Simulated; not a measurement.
Base system: Mg₂Si (space group Fm-3m, No. 225; a = 6.338 Å).

All numbers come from an electronic-structure code, r2SCAN, PAW, cutoff 500 eV, no spin-orbit coupling.

One change was made to it. Results:

The band gap drops by 0.04 eV, from 0.45 eV to 0.41 eV; the gap character remains indirect, Γ → X; the volume per atom shrinks by 0.70 Å³ to 20.52 Å³.

Q: What was done to the base?
(A) pressure −2 GPa
(B) pressure 2.1 GPa
(C) pressure 15 GPa
(D) pressure 9 GPa
(E) pressure 22.5 GPa

A: B, pressure 2.1 GPa. For comparison, the band gap in the other runs: pressure 9 GPa gives 0.29 eV; pressure 22.5 GPa gives 0.10 eV; pressure 15 GPa gives 0.20 eV; pressure −2 GPa gives 0.49 eV.

Load acts through the strain it causes; cell and atoms are relaxed under it. Whether these cells are dynamically stable was not tested. Competing high-pressure phases were not computed. A zero or small gap of Mg2Si under pressure 9 GPa, Mg2Si under pressure 22.5 GPa and Mg2Si under pressure 15 GPa can be the functional's error rather than a property of the material.
